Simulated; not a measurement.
Consider the following.

End structure of H on the unreconstructed (100) surface of rock-salt NbC (top plane C + Nb), one in a 2x2 cell, started at the site 'top C':

```xyz
33
Lattice="6.3431 0.0000 0.0000 0.0000 6.3431 0.0000 0.0000 0.0000 26.0000" Properties=species:S:1:pos:R:3 pbc="T T T"
C      0.0000     0.0000     9.6047
C      0.0000     3.1715     9.6047
C      3.1715     0.0000     9.6047
C      3.1715     3.1715     9.6047
Nb     1.5858     1.5858     9.7762
Nb     1.5858     4.7573     9.7762
Nb     4.7573     1.5858     9.7762
Nb     4.7573     4.7573     9.7762
C      1.5858     1.5858    11.8289
C      1.5858     4.7573    11.8289
C      4.7573     1.5858    11.8289
C      4.7573     4.7573    11.8289
Nb     0.0000     0.0000    11.9401
Nb     0.0000     3.1715    11.9401
Nb     3.1715     0.0000    11.9401
Nb     3.1715     3.1715    11.9401
C      0.0019     0.0019    14.1698
C      0.0019     3.1697    14.1698
C      3.1697     0.0019    14.1698
C      3.1697     3.1697    14.1698
Nb     1.5858     1.5858    13.9771
Nb     1.5858     4.7573    14.0700
Nb     4.7573     1.5858    14.0700
Nb     4.7573     4.7573    14.0810
C      1.5858     1.5858    16.8070
C      1.5858     4.7573    16.3842
C      4.7573     1.5858    16.3842
C      4.7573     4.7573    16.4326
Nb    -0.0157    -0.0157    16.2261
Nb    -0.0157     3.1873    16.2261
Nb     3.1873    -0.0157    16.2261
Nb     3.1873     3.1873    16.2261
H      1.5858     1.5858    17.9316
```

Slab: 33 atoms, 6.8 Å thick at the start under the adsorbate (thin: gaps and levels are the slab's own); k 5x5x1, smearing 0.1 eV, dipole-corrected; 16 atoms held, the rest relaxed; held to the start's symmetry, so lower structures may exist; no spin, no spin-orbit, no U, no dispersion correction.

Negative values mean binding.

**Question.** Give the work function of the top face at the level PBE run with an electronic-structure code.

**Answer.** 3.47 eV

**Question.** By how much does the vacuum step (top vacuum level less the bottom one) change from the clean slab's in PBE?

**Answer.** -0.094 eV

**Question.** What adsorption energy against ½ H2(g) does PBE give?

**Answer.** 0.30 eV
